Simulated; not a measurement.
Take Pt in the fcc (Cu type) structure (space group Fm-3m, No. 225; a = 3.9719 Å; relaxed with 0.1 eV smearing) as the base. Axes: x, y, z lie along the cube axes.

All numbers come from PBE (plane waves to 420 eV, PAW, no spin-orbit coupling), earlier PAW set.

A first run, uniaxial strain ε_xx = −1.23 %, gives secant values C11 ≈ 320 GPa and C12 ≈ 230 GPa from its stress. A second run applies biaxial strain +1.78 %, plane normal [001], relaxed out of plane.

**Question.** What does linear elasticity predict for −ε⊥/ε∥ in the second run, and what does the run give?

**Answer.** Linear elasticity: 2 C12/C11 = 1.44. The run gives 1.43; any difference comes from nonlinear terms at these strains and numerical noise.

Whether these cells are dynamically stable was not tested. The final runs are not spin-polarised.

The program is a quantum-chemistry and plane-wave code.
